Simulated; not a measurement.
Start from RbBr in the rock salt structure (space group Fm-3m, No. 225; a = 7.0177 Å). Axes: x, y, z lie along the cube axes.

All numbers come from PBE, no spin-orbit coupling.

For the base:

The band gap is 4.19 eV and the valence-band top at Γ is 0.00, 0.00, 0.00 eV.

Now apply this change: tensor shear ε_xy = +1.43 % (engineering shear γ = 0.0286); the atoms relax in the strained cell.

Q: How does this affect the band gap?

A: The band gap decreases by 0.02 eV to 4.17 eV.

Q: How does this affect the energy relative to the base?

A: The energy grows by 0.5 meV/atom.

Q: Estimate the effect on the stress.

A: The stress (xx, yy, zz, yz, xz, xy; compression positive) comes out as (0.00, 0.00, 0.00, 0.00, 0.00, -0.12) GPa.

Q: Predict the new valence-band top at Γ.

A: The valence-band top at Γ (three highest levels, from the VBM) changes from 0.00, 0.00, 0.00 eV to 0.00, -0.02, -0.04 eV.

No phonon test of stability was made.
